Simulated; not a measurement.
# Element substitutions in Li

The reference is Li in the bcc (W type) structure (space group Im-3m, No. 229; a = 3.477 Å).

Each row replaces one element on all its sites; cell and atoms are relaxed.

The values are results of r2SCAN/PAW, no spin-orbit coupling, not measurements.

```
change   shortest interatomic distance     density
-------  -----------------------------  ----------
base                           3.012 Å  0.55 g/cm³
Li → H                         1.561 Å  0.57 g/cm³
Li → Sr                        4.170 Å  2.61 g/cm³
Li → Ba                        4.391 Å  3.50 g/cm³
```

Stability against distortions was not tested. This is not the structure that Sr has at room temperature and ambient pressure.
